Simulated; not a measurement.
System: GeSb₄Te₇ (P-3m1, No. 164, 12 atoms in the cell; start mp-29641). Method: PBE0 (plane waves, PAW).

Settings: plane-wave cutoff 500 eV, 6×6×1 k mesh (along the axes of the cell as run), gaussian smearing 0.02 eV, scalar-relativistic PAW data made under PBE.

Cell (relaxed with r²SCAN):

```yaml
crystal:
  lattice:
    - [4.29283, 0.00000, 0.00000]
    - [-2.14641, 3.71770, 0.00000]
    - [0.00000, 0.00000, 24.71535]
  atoms:
    - { symbol: Ge, position: [0.00000, 0.00000, 0.50000] }
    - { symbol: Sb, position: [0.66667, 0.33333, 0.91932] }
    - { symbol: Sb, position: [0.33333, 0.66667, 0.08068] }
    - { symbol: Sb, position: [0.33333, 0.66667, 0.35027] }
    - { symbol: Sb, position: [0.66667, 0.33333, 0.64973] }
    - { symbol: Te, position: [0.33333, 0.66667, 0.85069] }
    - { symbol: Te, position: [0.66667, 0.33333, 0.14931] }
    - { symbol: Te, position: [0.00000, 0.00000, 0.71811] }
    - { symbol: Te, position: [0.00000, 0.00000, 0.28189] }
    - { symbol: Te, position: [0.66667, 0.33333, 0.43179] }
    - { symbol: Te, position: [0.33333, 0.66667, 0.56821] }
    - { symbol: Te, position: [0.00000, 0.00000, 0.00000] }
```

Question: What does this level give for the band gap?

Answer: 
band gap: 1.36 eV (on the SCF k mesh)

Note: cell and atoms aren't relaxed at this level (largest force component 0.21 eV/Å, pressure -0.9 GPa).

Spin–orbit coupling is not included; with these elements it can move the gap by several tenths of an eV or more.

Static lattice: no zero-point or thermal effects.

A start named mp-… is a Materials Project structure, which need not be a measured phase.
